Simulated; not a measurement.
## Response to strain in KCl

The parent structure is KCl in the rock salt structure (space group Fm-3m, No. 225; a = 6.381 Å). Axes: x, y, z lie along the cube axes.

Strains are applied to the cell and any free atomic positions relax.

Method: plane-wave PAW DFT at the PBE level (unnamed code 420 eV), without spin-orbit coupling.

Notes on the quantities. energy relative to the base: free energy F.

| uniaxial strain ε_zz (%) | energy relative to the base (meV/atom) |
|---|---|
| -3 | 3.8 |
| -2.5 | 2.6 |
| -2 | 1.6 |
| -1.5 | 0.9 |
| -1 | ? |
| -0.5 | 0.1 |
| 0 | 0.0 |

Fit ΔE = Aε² + Bε³ (ε in %) to the rows shown and predict the withheld row.

Least squares on the printed values gives A = 0.369 and B = -0.018 meV/atom (largest residual 0.0 meV/atom); this predicts 0.4 meV/atom, and the run gives 0.4 meV/atom, in agreement.

No phonon test of stability was made.
